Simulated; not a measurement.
**MgSe, response to strain**

The reference is MgSe in the rock salt structure (space group Fm-3m, No. 225; a = 5.472 Å). Axes: x, y, z lie along the cube axes.

Strains are applied to the cell and any free atomic positions relax; under biaxial strain the out-of-plane vector relaxes too.

Computed with r2SCAN, spin-orbit coupling left out.

Candidates:
(a) biaxial strain +1.00 %, plane normal [001], relaxed out of plane
(b) biaxial strain +2.00 %, plane normal [001], relaxed out of plane
(c) biaxial strain +2.50 %, plane normal [001], relaxed out of plane
(d) biaxial strain +0.50 %, plane normal [001], relaxed out of plane
(e) biaxial strain +1.50 %, plane normal [001], relaxed out of plane

Notes on the quantities. energy relative to the base: free energy F.

Question: Order them by energy relative to the base, highest first.

Answer: (c) biaxial strain +2.50 %, plane normal [001], relaxed out of plane (+10 meV/atom), (b) biaxial strain +2.00 %, plane normal [001], relaxed out of plane (+6.6 meV/atom), (e) biaxial strain +1.50 %, plane normal [001], relaxed out of plane (+3.8 meV/atom), (a) biaxial strain +1.00 %, plane normal [001], relaxed out of plane (+1.7 meV/atom), (d) biaxial strain +0.50 %, plane normal [001], relaxed out of plane (+0.4 meV/atom)

Whether these cells are dynamically stable was not tested.
